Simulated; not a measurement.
# Response to strain in Mg3Sb2

Consider Mg$_{3}$Sb$_{2}$ (space group P-3m1, No. 164).

```yaml
crystal:
  lattice:
    - [4.59592, 0.00000, 0.00000]
    - [-2.29796, 3.98019, 0.00000]
    - [0.00000, 0.00000, 7.27176]
  atoms:
    - { symbol: Sb, position: [0.33333, 0.66667, 0.22580] }
    - { symbol: Sb, position: [0.66667, 0.33333, 0.77420] }
    - { symbol: Mg, position: [0.00000, 0.00000, 0.00000] }
    - { symbol: Mg, position: [0.33333, 0.66667, 0.63235] }
    - { symbol: Mg, position: [0.66667, 0.33333, 0.36765] }
```

Cartesian axes are those of the cell as printed.

Strains are applied to the cell and any free atomic positions relax; under biaxial strain the out-of-plane vector relaxes too.

All numbers come from PBE, PAW, 420 eV (no spin-orbit coupling), earlier PAW set.

Notes on the quantities. pressure: mean of the normal stresses, compression positive.

```json
[
 {"case": "base", "pressure": "0.0 GPa", "band gap": "0.15 eV", "shortest interatomic distance": "2.847 Å"},
 {"case": "biaxial strain +1.88 %, plane normal [001], relaxed out of plane", "pressure": "[?]", "band gap": "zero", "shortest interatomic distance": "[?]"},
 {"case": "biaxial strain +2.38 %, plane normal [001], relaxed out of plane", "pressure": "-1.4 GPa", "band gap": "zero", "shortest interatomic distance": "2.889 Å"},
 {"case": "biaxial strain +4.31 %, plane normal [001], relaxed out of plane", "pressure": "-2.2 GPa", "band gap": "zero", "shortest interatomic distance": "2.924 Å"},
 {"case": "biaxial strain +4.32 %, plane normal [001], relaxed out of plane", "pressure": "-2.2 GPa", "band gap": "zero", "shortest interatomic distance": "2.924 Å"},
 {"case": "isotropic strain +0.65 %", "pressure": "-7.8 kbar", "band gap": "0.13 eV", "shortest interatomic distance": "2.862 Å"},
 {"case": "isotropic strain +2.12 %", "pressure": "-23.0 kbar", "band gap": "0.09 eV", "shortest interatomic distance": "2.896 Å"},
 {"case": "isotropic strain +5.68 %", "pressure": "-4.8 GPa", "band gap": "zero", "shortest interatomic distance": "2.976 Å"}
]
```

Task: Complete the table.

Result: 
- biaxial strain +1.88 %, plane normal [001], relaxed out of plane, pressure: -1.1 GPa
- biaxial strain +1.88 %, plane normal [001], relaxed out of plane, shortest interatomic distance: 2.880 Å

Spin-orbit coupling, missing from the scalar runs, can matter with Sb. Stability against distortions was not tested. All final runs are without spin polarisation. The zero or small gap of Mg3Sb2 can change with the level of theory.
